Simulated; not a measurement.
Base system: C in the diamond structure (space group Fd-3m, No. 227; a = 3.554 Å). Axes: x, y, z lie along the cube axes.

The values are results of DFT with PBEsol, PAW potentials and a 420 eV plane-wave cutoff, without spin-orbit coupling, not measurements.

Before the change:

- Pressure = 0.00 GPa
- Valence-band top at Γ = 0.00, 0.00, 0.00 eV
- Valley order = a point along ⟨100⟩, about 1.3 Å⁻¹ from Γ 4.03 eV

Perturbation: biaxial strain +0.83 %, plane normal [111], relaxed out of plane (Cartesian); in-plane vectors clamped, the third vector and the atoms free.

How does this affect the pressure?

The pressure (mean of the normal stresses, compression positive) goes from zero to -6.79 GPa.

What happens to the valence-band top at Γ?

The valence-band top at Γ (three highest levels, from the VBM) becomes 0.00, -0.03, -0.03 eV (base: 0.00, 0.00, 0.00 eV).

Estimate the effect on the valley order.

The valley order (the lowest conduction-band minima on the path, energy above the VBM, named in the base's zone) changes from a point along ⟨100⟩, about 1.3 Å⁻¹ from Γ 4.03 eV to a point along ⟨100⟩, about 1.3 Å⁻¹ from Γ 3.98 eV. The ⟨100⟩ valleys stay equivalent by symmetry, since this strain treats the three cube axes alike.

The levels and masses belong to the bands next to the band gap. Whether these cells are dynamically stable was not tested.
